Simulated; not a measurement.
Response to strain in Sn

Start from Sn in the diamond structure (space group Fd-3m, No. 227; a = 6.474 Å; relaxed with 0.1 eV smearing). Axes: x, y, z lie along the cube axes.

Strains are applied to the cell and any free atomic positions relax; under biaxial strain the out-of-plane vector relaxes too.

All numbers come from LDA, PAW, 420 eV (no SOC).

Candidates:
(a) biaxial strain +0.42 %, plane normal [111], relaxed out of plane
(b) biaxial strain −0.83 %, plane normal [111], relaxed out of plane
(c) biaxial strain +1.25 %, plane normal [111], relaxed out of plane

Problem. Order them by out-of-plane strain, lowest first.

Solution. (c) biaxial strain +1.25 %, plane normal [111], relaxed out of plane (-0.78 %), (a) biaxial strain +0.42 %, plane normal [111], relaxed out of plane (-0.26 %), (b) biaxial strain −0.83 %, plane normal [111], relaxed out of plane (+0.51 %)

Whether these cells are dynamically stable was not tested.
